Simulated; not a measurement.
Consider the following.

```yaml
crystal:
  lattice:
    - [2.01869, 1.16549, 8.30102]
    - [-2.01869, 1.16549, 8.30102]
    - [0.00000, -2.33098, 8.30102]
  atoms:
    - { symbol: In, position: [0.11220, 0.11220, 0.11220] }
    - { symbol: In, position: [0.00002, 0.00002, 0.00002] }
    - { symbol: Se, position: [0.61514, 0.61514, 0.61514] }
    - { symbol: Se, position: [0.83033, 0.83033, 0.83033] }
```

Computed with PBE+D3BJ, rigid bands (plane waves, PAW, scalar-relativistic). Condition of this run: functional PBE, cell relaxed with it. Cell: cell and atoms relaxed with PBE+d3bj.

Q: Predict the electron conductivity mass (n e² τ/σ) at 300 K and 1e17 electrons per cm³, by direction if it differs.

A: 0.127 (x), 0.127 (y), 0.046 (z) mₑ.

Q: And the band gap?

A: 0.30 eV at this level; semilocal functionals usually fall short of the measured gap.

Rigid bands, one relaxation time for all states, no polarons. Spin-orbit coupling is left out. Geometry: cell and atoms relaxed with PBE+D3(BJ).

Formula and space group known from diffraction (Crystallography Open Database), not checked to be the room-temperature form: InSe (R3m).
